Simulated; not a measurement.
## Hypothetical rock salt BN, thickness series

Consider BN in the rock salt structure (space group Fm-3m, No. 225; a = 3.5035 Å; a hypothetical phase, not in the database extracts checked). Axes: x, y, z lie along the cube axes.

Free-standing slabs (2 atom(s) a layer) normal to the z axis with 15 Å of vacuum; in-plane cell held at bulk, atoms relaxed from the bulk cut. The 4- and 6-layer slabs came apart into two-layer sheets with wide gaps between them, so they are no longer rock salt inside. The single layer and the middle layer of the 3-layer slab stayed flat, as the mirror plane of the starting structure requires.

Level of theory: PBE, scalar-relativistic without spin-orbit coupling.

Notes on the quantities. layer's space group: with vacuum.

| case | thickness between the outermost nuclei | layer's space group | band gap |
|---|---|---|---|
| base | – | – | 1.13 eV |
| 1 layer | – | P4/mmm (No. 123) | zero |
| 2 layers | 1.74 Å | P4/nmm (No. 129) | 0.30 eV |
| 3 layers | 3.49 Å | P4/mmm (No. 123) | zero |
| 4 layers | 6.28 Å | P4/nmm (No. 129) | 0.17 eV |
| 6 layers | 10.68 Å | P4/nmm (No. 129) | 0.11 eV |

Whether these cells are dynamically stable was not tested. The final runs are not spin-polarised. The zero or small gap of BN can change with the level of theory.
